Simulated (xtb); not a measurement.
xtb 6.7.1, GFN2-xTB: Ti(O)(OMe)(NH2) (C[O][Ti]([NH2])=[O]), 10 atoms. The geometry is a generated start, not checked to be a minimum at this level.

* **run flags**: --grad
* **method**: GFN2-xTB
* **--acc**: 1 (default)
* **--etemp (K)**: 300 (default)
* **basis functions**: 31
* **valence electrons**: 30

```xyz
10

Ti    -1.2354     0.4233     0.6395
O     -1.1202    -0.9251     1.5066
O     -0.6204     0.1357    -0.9632
C      0.2593    -0.8826    -1.3611
H      0.1636    -1.7513    -0.6811
H      0.0178    -1.1906    -2.3890
H      1.2977    -0.5084    -1.3356
N      0.0128     1.5917     1.4586
H      0.7636     1.8999     0.8275
H      0.4611     1.2073     2.2978
```

Charge 0 and multiplicity 1 are set for this test and not shown to be the ground state.

One run each on 1 thread. Values of broydamp tried: 0.02, 0.05, 0.1, 0.2, 0.4 (default), 0.6, 0.8, 1.

Problem. Predict the course of the SCC iterations along this series.

Solution. Fewest SCC iterations, within one of each other: 0.2 with 15, 0.4 (default) with 14, 0.6 with 14. The count rises to 25 at 0.02. All converge to one solution.

| broydamp | SCC iterations | end |
|---|---|---|
| 0.02 | 25 | same solution |
| 0.05 | 20 | same solution |
| 0.1 | 17 | same solution |
| 0.2 | 15 | same solution |
| 0.4 (default) | 14 | same solution |
| 0.6 | 14 | same solution |
| 0.8 | 16 | same solution |
| 1 | 17 | same solution |
